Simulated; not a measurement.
**O on the 1x1 (111) surface of fcc Al, one in a 2x1 cell, started at the site 'hollow Al-Al-Al over Al at depth 4.6 Å'**

All values below come from PBE (plane waves to 420 eV, PAW).

Model: 9-atom slab, 7.0 Å thick at the start under the adsorbate (thin: gaps and levels are the slab's own), 6x12x1 mesh, Fermi-Dirac 0.1 eV, dipole correction, 4 atoms held, the rest relaxed; start symmetry kept, larger cells not searched; spin-polarised, no spin-orbit, no U, no dispersion correction. The starting moment vanished. At the end it is bonded to 3 Al. In PBE it is, or lies within 0.03 eV of, the lowest of the starts that converged.

```yaml
adsorption energy against ½ O2(g): -4.43 eV
work_function_of_the_top_face: 4.04 eV
change_of_the_work_function: 0.013 eV (includes a shift of the thin slab's Fermi level, which also lowers the bare bottom face's work function, to 3.81 eV; the change of the vacuum step is the better measure of the adsorbate's dipole)
change_of_the_step_from_the_bottom_to_the_top_vacuum_level_against_the_clean_slab: 0.23 eV
energy_released_by_relaxation: 0.23 eV
height of the binding atom over the mean of the host atoms within 0.3 Å of the top one: 0.767 Å
magnetic_moment_of_the_cell: 0.00 μB
nearest_host_atoms_of_the_binding_atom: Al at 1.84 Å, Al at 1.85 Å, Al at 3.49 Å (each atom of the cell listed once, at its nearest image; the third Al bond is to a periodic image of a listed atom)
largest_move_of_a_host_atom: 0.16 Å
cost: roughly 4 core-minutes
```

A negative adsorption energy means that the adsorbate is more stable on the surface than in its reference.
